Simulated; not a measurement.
```xyz
28
Lattice="4.0776 0.0000 0.0000 0.0000 5.7506 0.0000 0.0000 0.0000 28.5169" Properties=species:S:1:pos:R:3 pbc="T T T"
Ge     0.0000    -0.0229     0.0331
Ge     2.0388     1.4115    -0.0267
Ge     2.0388     2.7875     2.0441
Ge     0.0000     4.2276     2.0352
Ge     0.0000    -0.0754     4.0743
Ge     2.0388     1.3652     4.0847
Ge     2.0388     2.7991     6.1198
Ge     0.0000     4.2402     6.1198
Ge     0.0000    -0.0754     8.1653
Ge     2.0388     1.3652     8.1549
Ge     2.0388     2.7875    10.1955
Ge     0.0000     4.2276    10.2044
Ge     0.0000    -0.0229    12.2065
Ge     2.0388     1.4115    12.2663
Ga     2.0388     2.8996    14.2505
As     0.0000     4.3535    14.2920
Ga     0.0000     0.0847    16.3122
As     2.0388     1.5176    16.3212
Ga     2.0388     2.9481    18.3518
As     0.0000     4.3836    18.3416
Ga     0.0000     0.0732    20.3782
As     2.0388     1.5080    20.3782
Ga     2.0388     2.9481    22.4047
As     0.0000     4.3836    22.4149
Ga     0.0000     0.0847    24.4443
As     2.0388     1.5176    24.4353
Ga     2.0388     2.8996    26.5060
As     0.0000     4.3535    26.4645
```

Calculation: PBE (plane waves to 420 eV, PAW). Spin–orbit coupling is left out; PBE gaps are too small against experiment. Its k-point mesh 8×6×1, Fermi–Dirac width 0.01 eV.

**Question.** This cell holds two materials in layers. Name them, and give its gap.

**Answer.** A (110) superlattice of 7 layers of Ge and 7 of GaAs (Ge in the diamond type, GaAs in the zinc blende type), in-plane lattice that of Ge; the cell holds Ge14Ga7As7; the substrate's cell, relaxed on its own mesh, departs from cubic by 0.3 %.
The strain of bulk GaAs held on this lattice, in plane and along the normal comes out as +0.37 and +0.09 %, then -0.12 % and the PBE gap of the superlattice over the mesh and listed points off it is under 0.05 eV.
